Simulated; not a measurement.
Cubic perovskite PbTiO3 (cubic high-temperature phase): PBE at its full settings (plane-wave cutoff 520 eV, 8×8×8 k mesh, Fermi–Dirac smearing 0.01 eV, no spin polarisation, scalar-relativistic PAW data made under PBE) and at cheaper ones, in a cell of 5 atoms with Γ-centred meshes.

```tsv
level and setting	lattice parameter a (Å)	bulk modulus (GPa)	band gap (eV)
PBE	3.967	173	1.66
PBE (Γ point alone)	4.163	106	0.00
PBE (2×2×2 k mesh)	3.987	169	1.30
PBE (4×4×4 k mesh)	3.967	173	1.64
PBE (6×6×6 k mesh)	3.967	173	1.65
PBE (Fermi-Dirac smearing of 0.3 eV)	3.968	171	1.70
```

Largest shifts from the full settings: lattice constant a +4.94 % (PBE (Γ point alone)), against a difference of +0.94 % of the full result from the reference 3.93 Å (measured, 0 K, cubic phase extrapolated to 0 K; as tabulated in Bilc et al. (2008), arXiv:0805.0753); bulk modulus -39 % (PBE (Γ point alone)); band gap -1.66 eV (PBE (Γ point alone)).

Each row is at its own relaxed cell, so a gap follows the cell too.

Band edges were searched off the SCF mesh.

Levels without +SOC have no spin–orbit coupling; where heavier elements are present it shifts gaps, mostly down, and can invert bands. A gap of zero means that the bands touch or overlap. Density-functional gaps are differences of (generalised) Kohn–Sham levels.

Caveats: the relaxation could not lower the start's symmetry, so the cell can be a saddle point above a distorted one (PBE, PBE (Γ point alone), PBE (2×2×2 k mesh), PBE (4×4×4 k mesh), PBE (6×6×6 k mesh), PBE (Fermi-Dirac smearing of 0.3 eV)). The program's density-functional and Hartree–Fock values are scalar-relativistic unless marked +SOC, with PAW data made under PBE.

Run with cheap settings on purpose, which may leave them unconverged: PBE (2×2×2 k mesh), PBE (4×4×4 k mesh), PBE (6×6×6 k mesh), PBE (Fermi-Dirac smearing of 0.3 eV), PBE (Γ point alone).

The program is a code for electronic structure.
